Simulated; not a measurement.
Levels about the gap of amorphous Si$_{30}$N$_{40}$Mo (71 atoms in a cell of 835 Å³, 2.98 g/cm³; zone centre alone, so wide bands show as single levels with stretches between that a denser mesh fills), at the geometry that PBE relaxed, where it gives 0.0 GPa on a denser mesh. Exact exchange is cut at the faces of this small cell, which leaves a finite-size error. The participation number counts the atoms over which a state spreads; weights are charges in smoothed Voronoi cells. The levels come from a single point, so bond lengths are those of that geometry. Method of the levels: HSE06, scalar-relativistic without spin-orbit coupling. Sampling: the zone centre alone; Fermi-Dirac width 0.01 eV; collinear spin, started from moments on atoms (the moments died out). The usual formal charges leave 6 electrons over, so the level spacing at the Fermi energy parts defect or band states and needn't be the band gap. At PBE the levels at both edges of the gap are localised (band-tail or defect states), and the nearest spread-out levels lie 3.0 eV apart at the zone centre. With spare charge at the zone centre alone, a hybrid can open a spacing that a denser mesh would close.

It comes from a melt-quench run on a machine-learned potential (CHGNet), relaxed afterwards by DFT. N atoms were pushed apart under 1.9 Å during the dynamics, to hinder bonds among them. The hot cell started wider than the set density and was brought back towards it in steps. It is the lowest in DFT energy of 2 quenches. It is a model cell: composition and starting density were chosen by hand, and all elements were melted together. No dispersion term was used. Its density started from a set value of 3.09 and ended at 2.98 g/cm³. The quench (nominally 380 K/ps over its main leg) was far faster than any real one, so the model tends to hold more defects than a real film. One small periodic cell is one sample of the glass; other quenches scatter about these values. Volume and shape were free in the relaxation. On a 2×2×2 Γ-centred mesh force components of up to 0.13 eV/Å stay, since the relaxation ran on the zone centre alone.

| E - E(highest filled), eV | filling | spin | participation number | largest on | weight N | weight Mo | weight Si |
|---|---|---|---|---|---|---|---|
| -0.62 | filled | dn | 20.9 | N, 3 neighbours | 0.78 | 0.03 | 0.19 |
| -0.51 | filled | dn | 14.0 | N, 3 neighbours | 0.90 | 0.01 | 0.09 |
| -0.51 | filled | up | 14.0 | N, 3 neighbours | 0.90 | 0.01 | 0.09 |
| -0.47 | filled | up | 23.2 | Si, 4 neighbours | 0.65 | 0.04 | 0.31 |
| -0.47 | filled | dn | 23.2 | Si, 4 neighbours | 0.65 | 0.04 | 0.31 |
| 0.00 | filled | up | 6.0 | Mo, 5 neighbours | 0.45 | 0.38 | 0.17 |
| 0.00 | filled | dn | 6.0 | Mo, 5 neighbours | 0.45 | 0.38 | 0.17 |
| 2.22 | empty | up | 3.0 | Mo, 5 neighbours | 0.30 | 0.56 | 0.14 |
| 2.22 | empty | dn | 3.0 | Mo, 5 neighbours | 0.30 | 0.56 | 0.14 |
| 2.28 | empty | up | 3.0 | Mo, 5 neighbours | 0.34 | 0.56 | 0.10 |
| 2.28 | empty | dn | 3.0 | Mo, 5 neighbours | 0.34 | 0.56 | 0.10 |
| 3.18 | empty | dn | 4.7 | Mo, 5 neighbours | 0.37 | 0.44 | 0.20 |
| 3.18 | empty | up | 4.7 | Mo, 5 neighbours | 0.37 | 0.44 | 0.20 |
| 3.77 | empty | up | 23.6 | Si, 4 neighbours | 0.47 | 0.04 | 0.49 |

Most localised among these are the empty levels at +2.22 and +2.28 eV, both largest on the Mo atom, which has 5 neighbours (N 1.89 Å, N 1.95 Å, N 2.01 Å, N 2.27 Å, Si 2.55 Å).
